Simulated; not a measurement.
Start of a relaxation of PtTe2 (1T monolayer start, 27-atom cell) (held in this type by symmetry, stable or not):

```yaml
crystal:
  lattice:
    - [12.06000, 0.00000, 0.00000]
    - [-6.03000, 10.44427, 0.00000]
    - [0.00000, 0.00000, 20.00000]
  atoms:
    - { symbol: Pt, position: [0.00000, 0.00000, 0.50000] }
    - { symbol: Pt, position: [0.00000, 0.33333, 0.50000] }
    - { symbol: Pt, position: [0.00000, 0.66667, 0.50000] }
    - { symbol: Pt, position: [0.33333, 0.00000, 0.50000] }
    - { symbol: Pt, position: [0.33333, 0.33333, 0.50000] }
    - { symbol: Pt, position: [0.33333, 0.66667, 0.50000] }
    - { symbol: Pt, position: [0.66667, 0.00000, 0.50000] }
    - { symbol: Pt, position: [0.66667, 0.33333, 0.50000] }
    - { symbol: Pt, position: [0.66667, 0.66667, 0.50000] }
    - { symbol: Te, position: [0.11111, 0.22222, 0.56550] }
    - { symbol: Te, position: [0.11111, 0.55556, 0.56550] }
    - { symbol: Te, position: [0.11111, 0.88889, 0.56550] }
    - { symbol: Te, position: [0.44444, 0.22222, 0.56550] }
    - { symbol: Te, position: [0.44444, 0.55556, 0.56550] }
    - { symbol: Te, position: [0.44444, 0.88889, 0.56550] }
    - { symbol: Te, position: [0.77778, 0.22222, 0.56550] }
    - { symbol: Te, position: [0.77778, 0.55556, 0.56550] }
    - { symbol: Te, position: [0.77778, 0.88889, 0.56550] }
    - { symbol: Te, position: [0.22222, 0.11111, 0.43450] }
    - { symbol: Te, position: [0.22222, 0.44444, 0.43450] }
    - { symbol: Te, position: [0.22222, 0.77778, 0.43450] }
    - { symbol: Te, position: [0.55556, 0.11111, 0.43450] }
    - { symbol: Te, position: [0.55556, 0.44444, 0.43450] }
    - { symbol: Te, position: [0.55556, 0.77778, 0.43450] }
    - { symbol: Te, position: [0.88889, 0.11111, 0.43450] }
    - { symbol: Te, position: [0.88889, 0.44444, 0.43450] }
    - { symbol: Te, position: [0.88889, 0.77778, 0.43450] }
```

Computed with PBE (plane waves to 420 eV, PAW). Scalar-relativistic, without spin–orbit coupling. Its k-point mesh 3×3×1, Fermi–Dirac width 0.01 eV.

Held fixed: cell quantities c, alpha, beta; free forces relaxed under 0.03 eV/Å.

**Question.** What does it relax into, and how much energy is released?

**Answer.** The energy falls by 0.668 eV, and the end has space group P-3m1, which the start had and the run cannot lower.

```yaml
crystal:
  lattice:
    - [12.07095, 0.00000, 0.00000]
    - [-6.03547, 10.45375, 0.00000]
    - [0.00000, 0.00000, 20.00000]
  atoms:
    - { symbol: Pt, position: [0.00000, 0.00000, 0.50000] }
    - { symbol: Pt, position: [0.00000, 0.33333, 0.50000] }
    - { symbol: Pt, position: [0.00000, 0.66667, 0.50000] }
    - { symbol: Pt, position: [0.33333, 0.00000, 0.50000] }
    - { symbol: Pt, position: [0.33333, 0.33333, 0.50000] }
    - { symbol: Pt, position: [0.33333, 0.66667, 0.50000] }
    - { symbol: Pt, position: [0.66667, 0.00000, 0.50000] }
    - { symbol: Pt, position: [0.66667, 0.33333, 0.50000] }
    - { symbol: Pt, position: [0.66667, 0.66667, 0.50000] }
    - { symbol: Te, position: [0.11111, 0.22222, 0.56955] }
    - { symbol: Te, position: [0.11111, 0.55556, 0.56955] }
    - { symbol: Te, position: [0.11111, 0.88889, 0.56955] }
    - { symbol: Te, position: [0.44444, 0.22222, 0.56955] }
    - { symbol: Te, position: [0.44444, 0.55556, 0.56955] }
    - { symbol: Te, position: [0.44444, 0.88889, 0.56955] }
    - { symbol: Te, position: [0.77778, 0.22222, 0.56955] }
    - { symbol: Te, position: [0.77778, 0.55556, 0.56955] }
    - { symbol: Te, position: [0.77778, 0.88889, 0.56955] }
    - { symbol: Te, position: [0.22222, 0.11111, 0.43045] }
    - { symbol: Te, position: [0.22222, 0.44444, 0.43045] }
    - { symbol: Te, position: [0.22222, 0.77778, 0.43045] }
    - { symbol: Te, position: [0.55556, 0.11111, 0.43045] }
    - { symbol: Te, position: [0.55556, 0.44444, 0.43045] }
    - { symbol: Te, position: [0.55556, 0.77778, 0.43045] }
    - { symbol: Te, position: [0.88889, 0.11111, 0.43045] }
    - { symbol: Te, position: [0.88889, 0.44444, 0.43045] }
    - { symbol: Te, position: [0.88889, 0.77778, 0.43045] }
```
